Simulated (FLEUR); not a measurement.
Worked example: self-consistent single point of BaF2 (Fm-3m, 3 atoms in the cell) in FLEUR.

Level of theory: PBE, all-electron FLAPW (FLEUR), scalar-relativistic valence.

```
CELL_PARAMETERS angstrom
      0.00000     3.10000     3.10000
      3.10000     0.00000     3.10000
      3.10000     3.10000     0.00000
ATOMIC_POSITIONS crystal
  Ba 0.00000 0.00000 0.00000
  F  0.25000 0.25000 0.25000
  F  0.75000 0.75000 0.75000
```

Reference input (self-consistent single point, DFT, PBE, all-electron FLAPW (FLEUR), scalar-relativistic valence): Kmax = 3.8 1/bohr; GmaxXC = 15.2 1/bohr; xcFunctional = pbe; jspins = 1; l_soc = F; mode = hist; fermiSmearingEnergy = 0.00036749 Htr; mesh (inpgen div1-3) = 6 6 6; inpgen gamma flag = true; Gmax = 15.2 1/bohr; numbands = 0; maxIterBroyd = 40. This run's input differs from it in these lines:

```diff
@@ -15,3 +15,3 @@
 &comp jspins=1 /
-&kpt div1=6 div2=6 div3=6 gamma=t /
+&kpt div1=5 div2=5 div3=5 /
 &end /
```

Output, abridged:

```
 Iteration:     1   Distance:      13.00963256 me/bohr^3
 Iteration:     2   Distance:      11.08398834 me/bohr^3
 Iteration:     3   Distance:       4.50010758 me/bohr^3
 Iteration:     4   Distance:       5.79114147 me/bohr^3
 Iteration:     5   Distance:       1.23092479 me/bohr^3
   [... 6 lines left out ...]
 Iteration:    12   Distance:       0.00084461 me/bohr^3
 Iteration:    13   Distance:       0.00025264 me/bohr^3
 Iteration:    14   Distance:       0.00007679 me/bohr^3
 Iteration:    15   Distance:       0.00000250 me/bohr^3
 Run finished successfully
 Stop message:
   Structural relaxation: Done

[file out, last iteration]
             iter=     16
[...]
          total density-effective poten   -1.3994809565E+04
          total charge density-energy d   -2.1927941519E+02
 Updated energy parameters for spin:           1
[...]
 fermi energy and band-weighting factors:
    0.507395    0.507395    0.545294

[...]
FERMIE:
          first approx. to ef    (T=0)  :   0.075804 htr   (energy of the highest occ. eigenvalue)
          number of occ. states  (T=0)  :        120
          first approx. to seigv (T=0)  :  -4.640727 htr
          sum of weights of occ. states :  12.000000
          sum of semicore charge        :   0.000000 e
FERHIS:  Fermi-Energy by histogram:
          bandgap                     :   0.257308 htr
   [... lines left out ...]
          charge neutrality (T=0)     :   0.000000    (zero if the highest occ. eigenvalue is "entirely" occupied)
 Direct bandgap for spin            1 :   0.26014829935798628       Htr
 ---->    free energy=                     -8339.4099469976 htr
   [... lines left out ...]
      extrapolation for T->0
 ---->    total electron energy=           -8339.4099469976 htr
 ***** TOTAL FORCES ON ATOMS *****
 TOTAL FORCE FOR ATOM TYPE=  1  X=  0.000   Y=  0.000   Z=  0.000
                       FX_TOT= 0.000000 FY_TOT= 0.000000 FZ_TOT= 0.000000
 TOTAL FORCE FOR ATOM TYPE=  2  X=  2.929   Y=  2.929   Z=  2.929
                       FX_TOT= 0.000000 FY_TOT= 0.000000 FZ_TOT= 0.000000
 Structural relaxation: Done
```

The run converged in 15 iterations. FLEUR gives forces in its relaxation mode, with a further iteration, so its stop message speaks of a relaxation. Against the reference run the free energy is nearly the same (within 1 meV/atom) and the gap on the mesh goes from 7.018 to 7.002 eV.

The starting cell has typed, rounded lattice constants, without a prior relaxation at this level. Values depend on the basis (sphere radii, cutoffs, local orbitals), which need not be converged.

Cost on one core of a shared machine: roughly 30 s.
